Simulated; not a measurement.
A run: Ti with a change (uniaxial strain ε_zz = +4.51 %); plane-wave PAW DFT at the PBE level (420 eV), without spin-orbit coupling.

Input:

Input:
```yaml
crystal:
  lattice:
    - [2.9397836577, 0, 0]
    - [-1.4698918289, 2.5459273292, 0]
    - [0, 0, 4.8638939877]
  atoms:
    - { symbol: Ti, position: [0.3333333333, 0.6666666667, 0.75] }
    - { symbol: Ti, position: [0.6666666667, 0.3333333333, 0.25] }
basis: { ecutwfc: 420, ecutrho_ratio: 4, xc_grid: 2, fft_grid_basis: typed }
kpoints: { mp_grid: { grid: [23, 23, 13] } }
hamiltonian:
  xc: pbe
  dispersion: none
  pseudopotentials: { kind: paw }
scf: { occupations: { method: fermi_dirac, width: 0.1 }, convergence: { dr2_threshold: 0.0000000002 } }
relax: { f_tol: 0.005, max_steps: 50 }
output: { forces: true, stress: true }
checkpoint: { write: state.ck, write_every: 1000 }
```

Output (explanatory and most iteration lines left out):

```
Relaxation: its limit of steps is 50 (relax.max_steps)
Pseudopotential: Ti, paw, valence charge 12
Crystal: 2 atoms, lattice volume = 36.404 Å³
Basis set: ecut = 420 eV, 701 PW (Γ), exchange–correlation on 40×40×72 points (8 copies of the dense FFT grid, shifted against one another)
Bands: 16, of which v1, the nominal top of the filled ones, is band 12 counted from 1 (11 counted from 0)
Symmetry: 24 space group operations
Space group: P63/mmc (ITA 194), of the structure as read, at distance tolerance 3.3e-5 Å
k-points: 392 of 6877
Functional: x = pbe(κ = 0.804, μ = 0.2195149727645171), c = pbe(β = 0.06672455060314922)
SCF iter   1: F=—  HF=-4999.331559 eV  |F-HF|=—  |Δ(HF+E_count)|=         —  Δρ=3.71e-3  dr2=2.07e-3  ethr=1.77e-3  ⟨swp⟩=3.7  Hψ=25372  notcnv=0
SCF iter   2: F=—  HF=-4999.331418 eV  |F-HF|=—  |Δ(HF+E_count)|=   1.41e-4  Δρ=1.98e-3  dr2=6.24e-4  ethr=8.64e-6  ⟨swp⟩=1.0  Hψ=9450  notcnv=0
SCF 1 converged in 7 iterations: F = -4999.331698 eV  dr2 = 1.37e-12
relax step   1: F+E_penalty+E_count = -4999.33169799 eV  Δ(F+E_penalty+E_count) = +0.000e0 eV  max|allowed force component| = 2.961e-16 eV/Å  Δτ_max = 0.0000 Å  (7 SCF iters, accepted)
SCF converged after 7 iterations
Free energy (F): -4999.331698 eV
Internal energy: -4999.248237 eV  (E = F + TS)
E sigma→0 (E₀):  -4999.289968 eV
Entropy (-TS):   -0.083461 eV (-41.730 meV/atom)
Fermi energy:    12.623074 eV
--- Forces (eV/Å), atoms counted from 1 ---
  atom   1  Ti    -0.00000000    -0.00000000     0.00000000
  atom   2  Ti     0.00000000     0.00000000     0.00000000
--- Stress (GPa, compression-positive) ---
       -3.029516      -0.000000       0.000000
        0.000000      -3.029516       0.000000
        0.000000       0.000000      -7.454840
  P = ⅓ Tr σ = -4.5046 GPa (-45.046 kbar)
--- Relaxed structure (1 steps of the walk, 1 accepted, 0 SCFs on fresh bases) ---
  atoms:
    - { symbol: Ti, position: [0.3333333333333333, 0.6666666666666667, 0.75] }
    - { symbol: Ti, position: [0.6666666666666667, 0.33333333333333337, 0.25] }
```

Relaxations keep the symmetry of their start, so a distortion to a lower symmetry or another phase is not found. So far from ambient conditions the real material may have changed phase. No spin polarisation for Ti.
